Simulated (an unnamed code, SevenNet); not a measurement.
For cubic perovskite BaZrO₃, the machine-learned potential SevenNet-0 (trained on PBE and PBE+U data) gives:

```
Item                               Value
------------------------------  --------
lattice parameter a              4.254 Å
bulk modulus                     152 GPa
elastic constant C11             284 GPa
elastic constant C44            80.0 GPa
Voigt–Reuss–Hill shear modulus  87.2 GPa
```

**Question.** What does HSE06 (PAW; the unnamed code) give for the same quantities?

**Answer.** 
- lattice constant a: 4.192 Å (decreases by 1.5 %)
- bulk modulus: 165 GPa (goes up by 8.6 %)
- elastic constant C11: 321 GPa (grows by 13 %)
- elastic constant C44: 92.9 GPa (rises by 16 %)
- Voigt–Reuss–Hill shear modulus: 102 GPa (goes up by 17 %)

For comparison: lattice constant a 4.191 Å (measured, temperature not stated, no zero-point or thermal correction; as tabulated in Evaestov et al. (2010), arXiv:1010.1170); bulk modulus 189 GPa (measured, temperature not stated, no zero-point or thermal correction; as tabulated in Sepliarsky et al. (2023), arXiv:2212.03924).

Changes are worked out from the printed values.

Unless a cell is named, each level is at its own relaxed cell (SevenNet-0 15.40, HSE06 14.73 Å³/atom).

The unnamed code's density-functional and Hartree–Fock values are scalar-relativistic unless marked +SOC, with PAW data made under PBE.
